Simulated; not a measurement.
Amorphous Ga24O36, 60 atoms at 4.97 g/cm³, one PBE-relaxed geometry, zone centre. Methods: PBE, scalar-relativistic without spin-orbit coupling; HSE06, scalar-relativistic without spin-orbit coupling. Plane waves to 420 eV (r2SCAN 500 eV); exact exchange is cut at the cell's faces. At PBE the levels at the filled edge of the gap are localised (band-tail or defect states), and the nearest spread-out levels lie 2.1 eV apart at the zone centre. All rungs ran without spin polarisation.

The cell was made by melting and quenching with the CHGNet potential and then relaxed with DFT. O atoms were pushed apart under 1.9 Å during the dynamics, to hinder bonds among them. It is the lowest in DFT energy of 2 quenches. It is a model cell: composition and starting density were chosen by hand, and all elements were melted together. No dispersion term was used. Its density started from a set value of 5.04 and ended at 4.97 g/cm³. The simulated quench (nominally 88 K/ps over its main leg) is rapid and tends to freeze in more defects than a deposited or slowly cooled glass has. A cell of this size samples the disorder only roughly. The volume was free in the relaxation, at fixed shape. Stress components on the final sampling reach 0.9 GPa.

The relaxation ran on the zone centre alone. At PBE the level gap is 1.72 eV on a 2×2×2 Γ-centred mesh, and the spacing at the zone centre alone 1.70 eV.

Q: What zone-centre spacing does HSE06 give, roughly?

A: 3.42 eV (+1.72 eV against PBE).

The highest filled and the lowest empty state spread over these numbers of atoms (participation numbers): PBE: 6.3 and 53.1; HSE06: 8.0 and 52.9.
